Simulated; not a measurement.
Tunnelling through a barrier is set by its complex band structure: the current falls as exp(−2κd) with the smallest κ.

Input:

```
LiTaO3
1.0
    5.47685     0.00000     0.00000
    0.66431     7.47744     0.00000
    2.40627    -3.73872     2.56698
Li Ta O
2 2 6
Direct
  0.56644   0.28322   0.00000
  0.56644   0.78322   0.00000
  0.99891   0.99946   0.00000
  0.99891   0.49946   0.00000
  0.09120   0.61431   0.74758
  0.48104   0.22447   0.61016
  0.83878   0.86673   0.64226
  0.09120   0.11431   0.38984
  0.48104   0.72447   0.35774
  0.83878   0.36673   0.25242
```

The cell is taken as given; by r2SCAN it stands under a pressure of -0.8 GPa.

Transport runs along the normal of the first two printed cell vectors, the (110) plane of the conventional cell.

The gap is the functional's own. No spin-orbit coupling. Mid-gap values are those at the computed energy nearest the middle.

Problem. Predict the band gap and the smallest decay constant κ at mid-gap from r2SCAN.

Solution. Gap 4.33 eV on a 12×12×12 mesh; κ = 0.431 1/Å, at (-0.167, 0.250) of the in-plane reciprocal vectors. At the zone centre the slowest state has κ = 0.44 1/Å.
